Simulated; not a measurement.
rock-salt LiF, cell Li32F32, at 300 K and a fixed volume of 8.42 Å³/atom (total pressure 2.6 GPa in the classical run, on this k-sampling). These are PBE (plane waves, PAW) values and carry that method's errors. k-points: Γ only. A cell this small leaves out the long-wave acoustic phonons, so its U_iso values lie below those of the bulk crystal. It also leaves out the coupling of electrons to long-wave polar phonons, which is strong in LiF, so the gap's shifts hold for this cell and not for the bulk crystal. The nuclei were sampled twice by Langevin dynamics: as classical particles (2.4 ps), and as quantum particles by path-integral MD with a ring of 6 beads (0.8 ps). The classical run's thermal shifts were scaled from its mean of 299 K to the target. k_BT = 25.9 meV.

```
quantity                                                              classical nuclei  quantum nuclei
--------------------------------------------------------------------  ----------------  --------------
kinetic energy of the nuclei (meV/atom)                                            ___             ___
potential energy above the static lattice (meV/atom)                               ___             ___
pressure above the static lattice's (GPa)                                  2.43 ± 0.04     2.85 ± 0.05
U_iso of F (mean-square displacement along one axis)                               ___             ___
U_iso of Li (mean-square displacement along one axis)                              ___        0.011 Å²
F-Li bond: mean and spread (Å)                                            2.042, 0.123             ___
shift of the gap at the cell's Γ point from the static lattice (meV)               ___             ___
```

### Question
Some entries are withheld; supply them.

### Answer

- kinetic energy of the nuclei (meV/atom), classical nuclei: 39
- kinetic energy of the nuclei (meV/atom), quantum nuclei: 47
- potential energy above the static lattice (meV/atom), classical nuclei: 37 ± 1
- potential energy above the static lattice (meV/atom), quantum nuclei: 45 ± 1
- U_iso of F (mean-square displacement along one axis), classical nuclei: 0.0066 Å²
- U_iso of F (mean-square displacement along one axis), quantum nuclei: 0.0072 Å²
- U_iso of Li (mean-square displacement along one axis), classical nuclei: 0.010 Å²
- F-Li bond: mean and spread (Å), quantum nuclei: 2.043, 0.131
- shift of the gap at the cell's Γ point from the static lattice (meV), classical nuclei: -410
- shift of the gap at the cell's Γ point from the static lattice (meV), quantum nuclei: -550
